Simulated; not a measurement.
Consider ZnCu₂SnS₄ (space group I-4, No. 82; a = 5.468 Å, c = 10.935 Å).

(Cell as relaxed with PBE.)

Levels (PAW): PBE (420 eV, no SOC); r2SCAN (500 eV, spin-orbit coupling left out).

Each level relaxes its own structure.

```json
[
 {"base": "volume per atom", "PBE": "20.44 Å³", "r2SCAN": "19.83 Å³"},
 {"base": "lattice parameter a", "PBE": "5.468 Å", "r2SCAN": "5.414 Å"},
 {"base": "band gap", "PBE": "zero", "r2SCAN": "0.47 eV"}
]
```

Modification: a hydrostatic pressure of 1.5 GPa.

```csv
quantity,PBE,r2SCAN
lattice parameter a,5.430 Å,?
c/a ratio,2.000,?
```

Given the PBE results, estimate those of r2SCAN.


- lattice parameter a, r2SCAN: 5.380 Å
- c/a ratio, r2SCAN: 1.999

PBE's lattice parameter a lies 0.050 Å above r2SCAN's (0.9 %). Neither level is exact; r2SCAN is the comparison here, not a measurement.

Load acts through the strain it causes; cell and atoms are relaxed under it. Stability against distortions was not tested. The final runs are not spin-polarised. Gaps under 0.05 eV, about the width of the smearing, are given as zero. A zero or small gap of ZnCu2SnS4 can be the functional's error rather than a property of the material.
